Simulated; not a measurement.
**GaCuSe2, response to strain**

Take GaCuSe$_{2}$ in the chalcopyrite structure (space group I-42d, No. 122; a = 5.6720 Å, c = 11.2632 Å) as the base. Axes: x, y, z lie along a, b, c of the conventional cell.

Strains are applied to the cell and any free atomic positions relax; under biaxial strain the out-of-plane vector relaxes too.

Computed with PBE (plane waves to 420 eV, PAW, without spin-orbit coupling), earlier PAW set.

Notes on the quantities. energy relative to the base: free energy F; pressure: mean of the normal stresses, compression positive.

```csv
case,energy relative to the base,pressure,shortest interatomic distance
base,0 meV/atom,0.0 GPa,2.430 Å
"biaxial strain +0.67 %, plane normal [001], relaxed out of plane",+0.5 meV/atom,-0.3 GPa,2.436 Å
isotropic strain −2.22 %,+21 meV/atom,4.8 GPa,2.372 Å
isotropic strain −1.27 %,+6.5 meV/atom,2.5 GPa,2.397 Å
tensor shear ε_yz = +2.88 %,+9.2 meV/atom,0.0 GPa,2.423 Å
```

Whether these cells are dynamically stable was not tested. All final runs are without spin polarisation.

The program is an electronic-structure code.
